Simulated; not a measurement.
The structure below was relaxed with the program, PBE-D3(BJ), PAW, cutoff 420 eV, without spin-orbit coupling.

```xyz
6
Lattice="4.5542 0.0000 0.0000 -2.2771 3.9441 0.0000 0.0000 0.0000 14.0159" Properties=species:S:1:pos:R:3 pbc="T T T"
I      0.0000     0.0000    14.0096
Pb     0.0000     2.6294    12.1169
I      2.2771     1.3147    10.2249
I      0.0000     0.0000     7.0016
Pb     2.2771     1.3147     5.1090
I      0.0000     2.6294     3.2170
```

### Question
Find the space group and the Wyckoff positions.

### Answer
Space group P6₃mc (No. 186); a = b = 4.5542 Å, c = 14.0159 Å, α = β = 90.00°, γ = 120.00°

```
atom  site  symmetry       x       y       z
----  ----  --------  ------  ------  ------
I       2a       3m.  0.0000  0.0000  0.4996
Pb      2b       3m.  0.6667  0.3333  0.3645
I       2b       3m.  0.3333  0.6667  0.2295
```

### Question
Describe the coordination.

### Answer
The crystal has 6 atoms in its conventional cell. Cell: a = b = 4.5542 Å, c = 14.0159 Å, α = β = 90.00°, γ = 120.00°. I1 is surrounded by 3 Pb at 3.240 Å (trigonal pyramidal). Pb has 6 I, three at 3.239 Å and three at 3.240 Å (octahedral). I2 has 3 Pb at 3.239 Å (trigonal pyramidal). (Neighbours: up to the widest gap in distance over summed covalent radii, below 1.35, at either atom; cation-cation and far metal-metal contacts left out.)

With I and Pb present, leaving out spin-orbit coupling can change the band edges. Stability against distortions was not tested. The cell was made from PbI2 in the CdI2 type structure (space group P-3m1, No. 164) by this change: the layers are restacked (two layers a cell, second turned by 180° and shifted by a/√3 one way, start P6_3mc; a/√3 is a third of the long diagonal of a hexagonal layer's cell, and shifts in brackets are in units of the in-plane vectors) and relaxed.
